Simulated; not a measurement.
Start of a relaxation of fcc Pt (0 0 1) on cubic LaAlO3 (0 0 1) (film strained to the substrate, faces as cut), prepared with a machine-learned potential:

```
CELL_PARAMETERS angstrom
      3.81235     0.00000    -0.00641
      0.00000     3.81235     0.01128
      0.27350     1.66586    28.09505
ATOMIC_POSITIONS crystal
  La 0.91535 0.97631 0.05904
  O  0.48461 0.47824 0.05973
  La 0.95532 0.91639 0.19482
  Al 0.45592 0.44694 0.12664
  O  0.96108 0.44658 0.12738
  O  0.46193 0.94683 0.12706
  O  0.45905 0.41559 0.19470
  La 0.94696 0.85397 0.33084
  Al 0.45317 0.38496 0.26264
  O  0.95401 0.38497 0.26248
  O  0.45477 0.88487 0.26252
  O  0.45037 0.35330 0.33044
  La 0.89586 0.78917 0.46648
  Al 0.44003 0.32197 0.39864
  O  0.94470 0.32314 0.39777
  O  0.44615 0.82249 0.39784
  O  0.45675 0.29085 0.46527
  Pt 0.31698 0.16216 0.64571
  Pt 0.81667 0.66205 0.64566
  Pt 0.82685 0.19865 0.56940
  Pt 0.32376 0.69964 0.56935
  Pt 0.30578 0.08906 0.80034
  Pt 0.80586 0.58913 0.80027
  Pt 0.81017 0.12509 0.72296
  Pt 0.31022 0.62494 0.72304
  Pt 0.30188 0.01863 0.95426
  Pt 0.80494 0.51851 0.95405
  Pt 0.80342 0.05349 0.87762
  Pt 0.30373 0.55356 0.87754
```

Computed with PBE (plane waves to 420 eV, PAW). Spin–orbit coupling is left out; the runs are not spin-polarised. Its k-point mesh 8×8×1, Fermi–Dirac width 0.05 eV.

Held fixed: cell quantities a, b, gamma; free forces relaxed under 0.04 eV/Å.

Problem. What does it relax into, and how much energy is released?

Solution. The energy falls by 0.210 eV, and the end has space group P1.

```
CELL_PARAMETERS angstrom
      3.81234     0.00001    -0.00993
      0.00002     3.81231     0.02098
      0.24692     1.73833    27.75189
ATOMIC_POSITIONS crystal
  La 0.89757 0.97191 0.05689
  O  0.43773 0.47392 0.05596
  La 0.91771 0.90495 0.19371
  Al 0.41856 0.43923 0.12439
  O  0.92072 0.43902 0.12494
  O  0.41787 0.93914 0.12473
  O  0.41794 0.40504 0.19346
  La 0.91120 0.83685 0.33093
  Al 0.41476 0.37085 0.26229
  O  0.91457 0.37090 0.26216
  O  0.41442 0.87099 0.26217
  O  0.41154 0.33689 0.33093
  La 0.87742 0.76674 0.46780
  Al 0.40558 0.30228 0.40016
  O  0.90826 0.30292 0.39943
  O  0.40607 0.80294 0.39958
  O  0.41954 0.27015 0.46839
  Pt 0.36755 0.18355 0.64866
  Pt 0.86754 0.68333 0.64903
  Pt 0.87158 0.21989 0.57531
  Pt 0.37108 0.72119 0.57271
  Pt 0.36070 0.10853 0.80004
  Pt 0.86049 0.60851 0.79997
  Pt 0.86370 0.14605 0.72425
  Pt 0.36366 0.64587 0.72470
  Pt 0.35562 0.03416 0.94982
  Pt 0.85609 0.53364 0.95086
  Pt 0.85854 0.07105 0.87544
  Pt 0.35828 0.57096 0.87576
```
